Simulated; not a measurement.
## What isotropic strain −0.58 % does to IrO2

Consider IrO₂ in the rutile structure (space group P4_2/mnm, No. 136; a = 4.488 Å, c = 3.162 Å).

Perturbation: every lattice vector is shortened by 0.58 %; the atoms relax in the strained cell.

The values are results of r2SCAN (plane waves to 500 eV, PAW, no SOC), earlier PAW set, not measurements. Γ-centred 11×11×15 mesh, Fermi–Dirac width 0.05 eV.

```tsv
quantity	base	changed	shift
volume per atom	10.61 Å³	10.43 Å³	-0.18 Å³
shortest interatomic distance	1.958 Å	1.946 Å	-0.012 Å
energy relative to the base (free energy F)	0 meV/atom	+3.1 meV/atom	+3.1 meV/atom
band gap	zero	zero	–
```

Stability against distortions was not tested. No Hubbard U is applied, and correlation can decide whether such a compound is a metal. The final runs are not spin-polarised.

The program is an electronic-structure code.
